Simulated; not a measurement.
Step 2 of the relaxation of Ru vacancy + Ti on the Ru site in hcp Ru, charge 0: positions (Å) and forces (eV/Å). Calculation: PBE, PAW (plane waves to 420 eV). 4×4×4 shifted k-points, no spin polarisation. The relaxation began from host sites. No random moves were made, so the site's symmetry is held.

```
47
Lattice="8.1642 0.0000 0.0000 0.0000 9.4272 0.0000 0.0000 0.0000 8.5861" Properties=species:S:1:pos:R:3:forces:R:3 pbc="T T T"
Ru    -0.0322     3.1076     3.2535    0.1057    0.1434   -0.1044
Ru     1.3304     0.8313     3.2114    0.1392   -0.0876   -0.0908
Ti     1.3052     3.8752     1.0733   -0.0571   -0.1156    0.0000
Ru     0.0141     1.5543     5.3663   -0.0870    0.0360    0.0000
Ru    -0.0322     3.1076     7.4791    0.1057    0.1434    0.1044
Ru     1.3304     0.8313     7.5212    0.1392   -0.0876    0.0908
Ru     1.3492     3.9166     5.3663    0.0363    0.0727    0.0000
Ru    -0.0063     6.2940     1.0733    0.1062   -0.0829    0.0000
Ru     0.0029     7.8885     3.2211   -0.0232   -0.2356    0.0087
Ru     1.3585     5.4997     3.2388    0.0439    0.0930   -0.0643
Ru     1.3535     8.6696     1.0733    0.0448   -0.0674    0.0000
Ru    -0.0131     6.2963     5.3663    0.0628   -0.0338    0.0000
Ru     0.0029     7.8885     7.5115   -0.0232   -0.2356   -0.0087
Ru     1.3585     5.4997     7.4938    0.0439    0.0930    0.0643
Ru     1.3663     8.6602     5.3663    0.0076    0.0129    0.0000
Ru     2.7860     1.5272     1.0733   -0.1035    0.1829    0.0000
Ru     2.7039     3.1228     3.2491    0.1322    0.0954   -0.0653
Ru     4.0963     0.7694     3.2294   -0.0476    0.0408   -0.0301
Ru     4.0808     3.9376     1.0733   -0.1116   -0.0313    0.0000
Ru     2.7078     1.5437     5.3663    0.0557    0.0284    0.0000
Ru     2.7039     3.1228     7.4836    0.1322    0.0954    0.0653
Ru     4.0963     0.7694     7.5032   -0.0476    0.0408    0.0301
Ru     4.0872     3.9284     5.3663   -0.0213    0.0811    0.0000
Ru     2.7156     6.3224     1.0733    0.0248   -0.1396    0.0000
Ru     2.7167     7.8674     3.2196    0.0510   -0.1600   -0.0059
Ru     4.0691     5.4966     3.2171    0.0347    0.1162   -0.0381
Ru     4.0885     8.6369     1.0733   -0.0449   -0.0193    0.0000
Ru     2.7287     6.2880     5.3663    0.0119   -0.0004    0.0000
Ru     2.7167     7.8674     7.5130    0.0510   -0.1600    0.0059
Ru     4.0691     5.4966     7.5155    0.0347    0.1162    0.0381
Ru     4.0880     8.6371     5.3663   -0.0123   -0.0559    0.0000
Ru     5.4224     1.5527     1.0733    0.0990    0.1449    0.0000
Ru     5.4483     3.1286     3.2243   -0.0984    0.1492    0.0112
Ru     6.8389     0.8101     3.2137   -0.1111   -0.0516   -0.0387
Ru     6.7805     3.9074     1.0733    0.0791    0.1101    0.0000
Ru     5.4559     1.5629     5.3663   -0.0297    0.0051    0.0000
Ru     5.4483     3.1286     7.5083   -0.0984    0.1492   -0.0112
Ru     6.8389     0.8101     7.5189   -0.1111   -0.0516    0.0387
Ru     6.8204     3.9325     5.3663   -0.1783    0.0533    0.0000
Ru     5.4773     6.2914     1.0733   -0.1060   -0.1605    0.0000
Ru     5.4543     7.8527     3.2180   -0.0713   -0.0681    0.0080
Ru     6.8153     5.4980     3.2205   -0.0256    0.0322   -0.0263
Ru     6.8251     8.6591     1.0733   -0.0592   -0.0224    0.0000
Ru     5.4485     6.2820     5.3663   -0.0161   -0.0795    0.0000
Ru     5.4543     7.8527     7.5146   -0.0713   -0.0681   -0.0080
Ru     6.8153     5.4980     7.5121   -0.0256    0.0322    0.0263
Ru     6.7979     8.6614     5.3663    0.0395   -0.0542    0.0000
```

The cell's energy here lies 0.031 eV above the relaxed end, reached after 4 steps.
